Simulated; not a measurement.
## H2 on graphene, one in a 3x3 cell, started between a carbon atom and the centre of a ring

Level of theory: PBE with D3(BJ) dispersion (plane waves to 420 eV, PAW).

Set-up: 20 atoms; mesh 4x4x1; 0.05 eV smearing; dipole correction on; 1 atoms held, the rest relaxed; no symmetry held; no spin, no spin-orbit, no U. At the end no host atom lies within bonding distance. In D3-corrected PBE it is, or lies within 0.03 eV of, the lowest of the starts that converged.

```json
{
  "adsorption energy against H2(g)": "-64 meV",
  "work_function_of_the_top_face": "4.27 eV",
  "change_of_the_work_function": "0.023 eV",
  "change_of_the_step_from_the_bottom_to_the_top_vacuum_level_against_the_clean_slab": "0.019 eV",
  "height of the binding atom over the mean of the host atoms within 0.3 Å of the top one": "3.020 Å",
  "nearest_host_atoms_of_the_binding_atom": "C at 3.22 Å, C at 3.25 Å, C at 3.33 Å",
  "largest_move_of_a_host_atom": "0.00 Å",
  "note": "the start was far too close to the sheet; in the relaxation the molecule rose and moved 0.6 Å sideways, to lie over the centre of a carbon ring",
  "cost": "roughly 6 core-minutes"
}
```

A negative adsorption energy means that the adsorbate is more stable on the surface than in its reference.
